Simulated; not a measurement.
zinc blende CdS, (001) cell, strained to CdSe (CdS held in this type, which need not be the stable form; held in plane at the lattice of CdSe): strain +4.57 and +4.57 % in plane, -6.76 % along the normal after relaxing.

```xyz
4
Lattice="4.3817 0.0000 0.0000 0.0000 4.3817 0.0000 0.0000 0.0000 5.5251" Properties=species:S:1:pos:R:3 pbc="T T T"
Cd     0.0000     0.0000     0.0000
S      2.1908     0.0000     1.3813
Cd     2.1908     2.1908     2.7626
S      0.0000     2.1908     4.1438
```

Values marked by level come from PBE (plane waves to 420 eV, PAW); r2SCAN (plane waves to 500 eV, PAW); PBE with spin-orbit coupling (plane waves to 420 eV, PAW); HSE06 (plane waves to 420 eV, PAW); HSE06 with spin-orbit coupling (plane waves to 420 eV, PAW). Geometries and values that name no level are of the first. Values not marked SOC have no spin–orbit coupling; PBE gaps are too small against experiment. Its k-point mesh 7×7×6, Fermi–Dirac width 0.01 eV. HSE06 ran on meshes of its own (5×5×4, 4×4×3); its edges and gaps are taken over the mesh and over extra points off it, mostly where PBE has its edges.

All levels ran on one geometry.

| level | mesh | gap (eV) | valence edge over the mean potential (eV) | conduction edge (eV) |
|---|---|---|---|---|
| PBE | 7×7×6 | 0.80 | 0.91 | 1.71 |
| r2SCAN | 7×7×6 | 1.25 | 0.64 | 1.89 |
| HSE06 | 5×5×4 | ___ | ___ | ___ |
| PBE+SOC | 7×7×6 | 0.80 | 0.91 | 1.71 |
| HSE06+SOC | 4×4×3 | ___ | ___ | ___ |

Fill in the missing entries.


- HSE06, gap (eV): 1.79
- HSE06, valence edge over the mean potential (eV): 0.28
- HSE06, conduction edge (eV): 2.07
- HSE06+SOC, gap (eV): 1.79
- HSE06+SOC, valence edge over the mean potential (eV): 0.28
- HSE06+SOC, conduction edge (eV): 2.07
